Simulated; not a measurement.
Levels about the gap of amorphous B30O45 (75 atoms in a cell of 906 Å³, 1.91 g/cm³; zone centre alone, so wide bands show as single levels with stretches between that a denser mesh fills), at the geometry that PBE relaxed, where it gives 1.8 GPa on a denser mesh. The participation number counts the atoms over which a state spreads; weights are charges in smoothed Voronoi cells. The levels come from a single point, so bond lengths are those of that geometry. Method of the levels: PBE, scalar-relativistic without spin-orbit coupling. Sampling: the zone centre alone; Fermi-Dirac width 0.02 eV; no spin polarisation. At PBE the levels at the filled edge of the gap are localised (band-tail or defect states), and the nearest spread-out levels lie 6.3 eV apart at the zone centre.

Preparation: random packing, a CHGNet melt and quench, and a DFT relaxation. O atoms were pushed apart under 1.9 Å during the dynamics, to hinder bonds among them. The hot cell started wider than the set density and was brought back towards it in steps. It is the lowest in DFT energy of 2 quenches. It is a model cell: composition and starting density were chosen by hand, and all elements were melted together. No dispersion term was used. Its density started from a set value of 1.91 and ended at 1.91 g/cm³. The simulated quench (nominally 130 K/ps over its main leg) is rapid and tends to freeze in more defects than a deposited or slowly cooled glass has. One small periodic cell is one sample of the glass; other quenches scatter about these values. The volume was held where the preparation left it, at a PBE pressure of 1.8 GPa. Stress components on the final sampling reach 2.2 GPa.

```json
[
 {"E - E(highest filled), eV": "-0.35", "filling": "filled", "participation number": "17.8", "largest on": "O, 2 neighbours", "weight O": "0.93", "weight B": "0.07"},
 {"E - E(highest filled), eV": "-0.34", "filling": "filled", "participation number": "13.0", "largest on": "O, 2 neighbours", "weight O": "0.93", "weight B": "0.07"},
 {"E - E(highest filled), eV": "-0.28", "filling": "filled", "participation number": "11.8", "largest on": "O, 2 neighbours", "weight O": "0.93", "weight B": "0.07"},
 {"E - E(highest filled), eV": "-0.20", "filling": "filled", "participation number": "14.1", "largest on": "O, 2 neighbours", "weight O": "0.93", "weight B": "0.07"},
 {"E - E(highest filled), eV": "-0.13", "filling": "filled", "participation number": "6.3", "largest on": "O, 2 neighbours", "weight O": "0.93", "weight B": "0.07"},
 {"E - E(highest filled), eV": "-0.08", "filling": "filled", "participation number": "7.5", "largest on": "O, 2 neighbours", "weight O": "0.94", "weight B": "0.06"},
 {"E - E(highest filled), eV": "0.00", "filling": "filled", "participation number": "8.3", "largest on": "O, 2 neighbours", "weight O": "0.94", "weight B": "0.06"},
 {"E - E(highest filled), eV": "5.96", "filling": "empty", "participation number": "34.0", "largest on": "B, 3 neighbours", "weight O": "0.44", "weight B": "0.56"},
 {"E - E(highest filled), eV": "6.06", "filling": "empty", "participation number": "39.3", "largest on": "B, 3 neighbours", "weight O": "0.50", "weight B": "0.50"},
 {"E - E(highest filled), eV": "6.16", "filling": "empty", "participation number": "14.6", "largest on": "B, 3 neighbours", "weight O": "0.32", "weight B": "0.68"},
 {"E - E(highest filled), eV": "6.25", "filling": "empty", "participation number": "21.1", "largest on": "B, 3 neighbours", "weight O": "0.33", "weight B": "0.67"},
 {"E - E(highest filled), eV": "6.39", "filling": "empty", "participation number": "18.6", "largest on": "B, 3 neighbours", "weight O": "0.34", "weight B": "0.66"},
 {"E - E(highest filled), eV": "6.55", "filling": "empty", "participation number": "18.6", "largest on": "B, 3 neighbours", "weight O": "0.35", "weight B": "0.65"},
 {"E - E(highest filled), eV": "6.71", "filling": "empty", "participation number": "26.5", "largest on": "B, 3 neighbours", "weight O": "0.35", "weight B": "0.65"}
]
```

Most localised among these is the filled level at -0.13 eV, on a O atom, which has 2 neighbours (B 1.36 Å, B 1.40 Å).
